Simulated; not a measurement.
The reference is BeSe in the zinc blende structure (space group F-43m, No. 216; a = 5.162 Å). Axes: x, y, z lie along the cube axes.

Level of theory: Kohn–Sham DFT with the r2SCAN functional, run with PAW and 500 eV plane waves, spin-orbit coupling left out.

Base values:

```
Property               Result
-------------------  --------
Smallest direct gap   5.04 eV
Volume per atom      17.19 Å³
```

One thing is altered: tensile biaxial strain of 2.65 % in the plane normal to [001], as in epitaxy on a mismatched substrate; the out-of-plane cell vector and the atoms relax.

Task: How does this affect the in-plane stress?

Result: The mean in-plane stress (compression positive) comes out as -3.5 GPa.

Task: Estimate the effect on the smallest direct gap.

Result: The smallest direct gap falls by 0.41 eV to 4.63 eV.

Task: How does this affect the volume per atom?

Result: The volume per atom increases by 0.54 Å³ to 17.73 Å³.

Task: Estimate the effect on the energy relative to the base.

Result: The energy rises by 10 meV/atom.

Stability against distortions was not tested.
